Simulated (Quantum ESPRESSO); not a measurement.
Output of a Quantum ESPRESSO run (abridged):

```
     G-vector sticks info
     --------------------
     sticks:   dense  smooth     PW     G-vecs:    dense   smooth      PW
     Sum         989     497    161                23439     8289    1503

     bravais-lattice index     =            1
     lattice parameter (alat)  =       5.5747  a.u.
     unit-cell volume          =     173.2458 (a.u.)^3
     number of atoms/cell      =            2
     number of atomic types    =            2
     number of electrons       =        39.00
     number of Kohn-Sham states=           24
     kinetic-energy cutoff     =      50.0000  Ry
     charge density cutoff     =     400.0000  Ry
     scf convergence threshold =      1.0E-09
     mixing beta               =       0.7000
     number of iterations used =            8  plain     mixing
     Exchange-correlation= SLA  PW   PBE  PBE
                           (   1   4   3   4   0   0   0)

     crystal axes: (cart. coord. in units of alat)
               a(1) = (   1.000000   0.000000   0.000000 )
               a(2) = (   0.000000   1.000000   0.000000 )
               a(3) = (   0.000000   0.000000   1.000000 )

     reciprocal axes: (cart. coord. in units 2 pi/alat)
               b(1) = (  1.000000  0.000000  0.000000 )
               b(2) = (  0.000000  1.000000  0.000000 )
               b(3) = (  0.000000  0.000000  1.000000 )

     ./Zn_pbe_v1.uspp.F.UPF
     Pseudo is Ultrasoft, Zval = 20.0
     Using radial grid of  943 points,  6 beta functions with:
     Q(r) pseudized with  8 coefficients,  rinner =    1.100   1.100   1.100
                                                       1.100   1.100

     ./Cu_pbe_v1.2.uspp.F.UPF
     Pseudo is Ultrasoft + core correction, Zval = 19.0
     Using radial grid of  867 points,  6 beta functions with:
     Q(r) pseudized with  8 coefficients,  rinner =    1.150   1.150   1.150
                                                       1.150   1.150

     atomic species   valence    mass     pseudopotential
     Zn               20.00    65.38000     Zn( 1.00)
     Cu               19.00    63.54600     Cu( 1.00)

     48 Sym. Ops., with inversion, found

   Cartesian axes

     site n.     atom                  positions (alat units)
         1        Zn     tau(   1) = (   0.5000000   0.5000000   0.5000000  )
         2        Cu     tau(   2) = (   0.0000000   0.0000000   0.0000000  )

     number of k points=    56  Methfessel-Paxton smearing, width (Ry)=  0.0073
                       cart. coord. in units 2pi/alat
        k(    1) = (   0.0454545   0.0454545   0.0454545), wk =   0.0120210
        k(    2) = (   0.0454545   0.0454545   0.1363636), wk =   0.0360631
        k(    3) = (   0.0454545   0.0454545   0.2272727), wk =   0.0360631
   [... 53 lines left out ...]

     Dense  grid:    23439 G-vectors     FFT dimensions: (  36,  36,  36)

     Smooth grid:     8289 G-vectors     FFT dimensions: (  25,  25,  25)

     Initial potential from superposition of free atoms

     starting charge      37.9999, renormalised to      39.0000

     Self-consistent Calculation

     iteration #  1     ecut=    50.00 Ry     beta= 0.70
     Davidson diagonalization with overlap
     ethr =  1.00E-02,  avg # of iterations =  2.8

     total energy              =    -858.92341680 Ry
     estimated scf accuracy    <       8.78700189 Ry

     iteration #  2     ecut=    50.00 Ry     beta= 0.70
     Davidson diagonalization with overlap
     ethr =  1.00E-02,  avg # of iterations =  3.2

     total energy              =    -858.89363118 Ry
     estimated scf accuracy    <      40.74686373 Ry

     iteration #  3     ecut=    50.00 Ry     beta= 0.70
     Davidson diagonalization with overlap
     ethr =  1.00E-02,  avg # of iterations =  3.2

     total energy              =    -864.95863620 Ry
     estimated scf accuracy    <       8.50902025 Ry

   [... 10 blocks of this kind left out ...]

     iteration # 14     ecut=    50.00 Ry     beta= 0.70
     Davidson diagonalization with overlap
     ethr =  7.61E-11,  avg # of iterations =  2.3

     total energy              =    -865.35126975 Ry
     estimated scf accuracy    <       0.00000003 Ry

     iteration # 15     ecut=    50.00 Ry     beta= 0.70
     Davidson diagonalization with overlap
     ethr =  7.06E-11,  avg # of iterations =  2.0

     End of self-consistent calculation

          k = 0.0455 0.0455 0.0455 (  1027 PWs)   bands (ev):

  -110.7624 -97.3852 -64.9109 -64.9109 -64.9109 -54.7720 -54.7720 -54.7720
     5.3417   7.7853   7.7853   8.4547   8.4547   8.4643  12.0298  12.0298
    12.8372  12.8681  12.8681  21.4190  21.4190  21.5013  27.2956  27.2956

          k = 0.0455 0.0455 0.1364 (  1027 PWs)   bands (ev):

  -110.7623 -97.3852 -64.9117 -64.9108 -64.9108 -54.7735 -54.7719 -54.7719
     5.6368   7.8174   7.8478   8.4289   8.4315   8.4731  12.0148  12.0545
    12.7423  12.7721  12.8636  19.4024  21.8516  21.9021  27.4705  27.9524

   [... 54 blocks of this kind left out ...]

     the Fermi energy is    15.7063 ev

!    total energy              =    -865.35126975 Ry
     estimated scf accuracy    <          7.6E-10 Ry
     smearing contrib. (-TS)   =      -0.00002004 Ry
     internal energy E=F+TS    =    -865.35124971 Ry

     The total energy is F=E-TS. E is the sum of the following terms:
     one-electron contribution =    -615.05724248 Ry
     hartree contribution      =     327.39004309 Ry
     xc contribution           =     -81.03693771 Ry
     ewald contribution        =    -496.64711261 Ry

     convergence has been achieved in  15 iterations

     Forces acting on atoms (cartesian axes, Ry/au):

     atom    1 type  1   force =     0.00000000    0.00000000    0.00000000
     atom    2 type  2   force =     0.00000000    0.00000000    0.00000000

     Total force =     0.000000     Total SCF correction =     0.000000

          total   stress  (Ry/bohr**3)                   (kbar)     P=        8.44
   0.00005739   0.00000000   0.00000000            8.44        0.00        0.00
   0.00000000   0.00005739   0.00000000            0.00        8.44        0.00
   0.00000000   0.00000000   0.00005739            0.00        0.00        8.44

   JOB DONE.
```

Reconstruct the input of this run.

Other spellings and defaults could give the same log, and not every line can be read from it. The input that was run (DFT, PBE, plane waves, SSSP 1.1.2 efficiency (PBE) pseudopotentials):

```fortran
&control
 calculation = 'scf'
 outdir = './tmp'
 pseudo_dir = './'
 tprnfor = .true.
 tstress = .true.
/
&system
 ibrav = 1
 A = 2.9500000000
 nat = 2
 ntyp = 2
 ecutwfc = 50
 ecutrho = 400
 occupations = 'smearing'
 smearing = 'mp'
 degauss = 0.0073499
/
&electrons
 conv_thr = 1.0d-9
 mixing_beta = 0.7
/
ATOMIC_SPECIES
Zn    65.3800  Zn_pbe_v1.uspp.F.UPF
Cu    63.5460  Cu_pbe_v1.2.uspp.F.UPF
ATOMIC_POSITIONS crystal
Zn    0.5000000000    0.5000000000    0.5000000000
Cu    0.0000000000    0.0000000000    0.0000000000
K_POINTS automatic
11 11 11  1 1 1
```

The starting cell has typed, rounded lattice constants, without a prior relaxation at this level. Spin polarisation is off.
